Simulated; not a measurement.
Starting geometry of a relaxation of a model of amorphous Cu$_{10}$Ni$_{10}$Pd$_{10}$Pt$_{10}$P$_{10}$, as a machine-learned potential (CHGNet) left it. It is a model cell: composition and starting density were chosen by hand, and all elements were melted together.

```xyz
50
Lattice="8.8188 0.0000 0.0000 0.0000 8.8188 0.0000 0.0000 0.0000 8.8188" Properties=species:S:1:pos:R:3 pbc="T T T"
Cu     4.5232     3.0735     0.5004
Cu     5.7673     2.2394     2.4679
Cu     1.6463     8.4723     4.8122
Cu     8.7469     7.5771     3.2223
Cu     6.0898     5.4744     6.3269
Cu     3.2900     2.5523     2.9458
Cu     7.7576     3.1434     1.0848
Cu     7.5647     7.3302     8.0144
Cu     4.0199     4.7650     7.5691
Cu     4.3094     2.2687     6.9290
Ni     3.0671     6.9037     0.0342
Ni     5.0960     7.0234     1.6448
Ni     1.1287     3.6890     3.7696
Ni     2.9110     4.5208     5.3267
Ni     0.2816     1.9878     5.5712
Ni     1.6655     3.1227     1.1403
Ni     5.7115     7.1830     4.2370
Ni     2.1472     6.2326     3.7059
Ni     7.8941     6.9333     5.4678
Ni     7.8434     4.2757     5.1203
Pd     3.4515     4.9730     1.8575
Pd     5.8765     0.0415     6.7019
Pd     4.5393     0.5347     0.3077
Pd     8.7783     1.3965     8.2470
Pd     5.2721     3.4144     4.8125
Pd     2.4718     0.4808     7.2256
Pd     0.7884     7.9480     0.7807
Pd     8.5014     4.7969     7.6345
Pd     6.6717     2.8873     7.3084
Pd     6.4486     4.9122     2.8761
Pt     1.2264     6.9498     6.9784
Pt     7.1734     0.6309     4.3265
Pt     0.6208     1.3197     2.7155
Pt     0.4168     5.3275     1.8631
Pt     2.8942     8.4674     2.4579
Pt     7.1179     0.2116     1.4042
Pt     1.9057     3.2310     7.3959
Pt     3.7798     6.9805     6.0087
Pt     6.1602     5.1077     0.1482
Pt     4.0620     0.7748     4.7615
P      4.3185     5.5093     3.9967
P      5.0266     7.0999     8.0227
P      5.2094     8.8088     2.8555
P      7.8008     2.8004     3.5987
P      2.1838     1.0722     0.7066
P      7.3983     6.6611     1.4487
P      1.7763     5.1318     8.7802
P      0.7642     5.5071     5.1958
P      8.2922     0.0929     6.3531
P      2.4089     2.3756     5.2234
```

Calculation: PBE, scalar-relativistic without spin-orbit coupling (plane waves to 420 eV, PAW). Sampling: one k-point at (1/4, 1/4, 1/4); Fermi-Dirac width 0.1 eV; no spin polarisation. One k-point is coarse where levels lie close to the Fermi energy, as here: forces can move by some tenths of an eV/Å on a denser mesh. The cell may change its volume and shape.

Bonds are counted up to Cu-Cu 3.20 Å, Cu-Ni 2.84 Å, Cu-Pd 3.34 Å, Cu-Pt 3.10 Å, Cu-P 2.66 Å, Ni-Ni 3.06 Å, Ni-Pd 3.16 Å, Ni-Pt 3.20 Å, Ni-P 2.56 Å, Pd-Pd 3.16 Å, Pd-Pt 3.34 Å, Pd-P 2.84 Å, Pt-Pt 3.36 Å, Pt-P 2.70 Å, P-P 2.57 Å.

### Question
What does the relaxation do?

### Answer
The energy falls by 29 meV/atom in 22 steps, and the largest force component goes from 0.53 to 0.025 eV/Å. The calculation finished and met its thresholds. The cell leaves its cubic shape: the diagonal elements of its lattice matrix, all 8.8188 Å at the start, end at 8.826, 8.513 and 9.146 Å, and small off-diagonal elements appear. The volume hardly changes, by +0.1 %, to 686.3 Å³ (the energy change holds a step of up to some meV/atom where a fresh plane-wave basis is taken at the new cell). Stress components of up to 0.0 GPa stay. Mean coordination at one set of cut-offs (metal atoms count anions alone where O, N, F or Cl are present): Cu 10.30 to 10.60, Ni 10.50 to 10.30, Pd 11.40 to 11.80, Pt 11.60 to 11.90, P 7.60 to 7.40.

### Question
How do the atoms move (Å, apart from the cell's own change and a common shift)?

### Answer

```
atom     dx     dy     dz
----  -----  -----  -----
Pd29  -0.42  -0.31   1.01
Cu1   -0.83  -0.27  -0.43
Pd30   0.60   0.42   0.47
Cu2   -0.37   0.35  -0.58
Ni20   0.36  -0.09   0.47
Pd25   0.37  -0.16  -0.42
Pd28  -0.20  -0.25   0.46
Cu5   -0.06  -0.52   0.14
Cu7    0.00   0.05   0.47
Cu10   0.13   0.31  -0.34
Pt37  -0.15   0.26  -0.35
Ni14   0.41   0.01  -0.13
P41    0.27  -0.06  -0.27
Ni15   0.23  -0.26  -0.14
P48    0.01   0.28  -0.25
Ni12   0.04  -0.04   0.37
Ni16  -0.22  -0.11  -0.23
Pt39  -0.18   0.04   0.26
Cu6   -0.26  -0.09  -0.12
P44    0.11   0.06   0.27
P45   -0.05  -0.14  -0.24
P43    0.10   0.24  -0.05
Cu8   -0.10  -0.24  -0.02
Ni19  -0.21  -0.12   0.06
Ni17  -0.15   0.11   0.13
Pd24   0.00   0.06  -0.22
Pt36  -0.02   0.23   0.03
Cu9   -0.15   0.16   0.07
Pd26   0.12   0.11  -0.13
Pd23   0.08  -0.18  -0.07
Pd21   0.09  -0.14  -0.11
Cu3    0.16  -0.02  -0.12
Ni18   0.15   0.00  -0.13
Ni11  -0.08   0.17   0.01
Ni13   0.04   0.10   0.15
P49    0.01  -0.14   0.09
Pt40   0.12   0.04  -0.10
P50    0.15   0.04  -0.05
Pt31  -0.12  -0.09  -0.02
Pt34   0.12  -0.02  -0.07
Pd27  -0.12  -0.01   0.01
P46   -0.01   0.12   0.01
P42   -0.09  -0.02  -0.07
Pt32   0.02  -0.03   0.11
Pt35   0.04   0.07  -0.07
Pd22   0.06   0.07   0.04
Pt33  -0.05   0.03   0.08
Cu4    0.01  -0.05   0.08
Pt38   0.01   0.02  -0.03
P47    0.01   0.02  -0.02
```
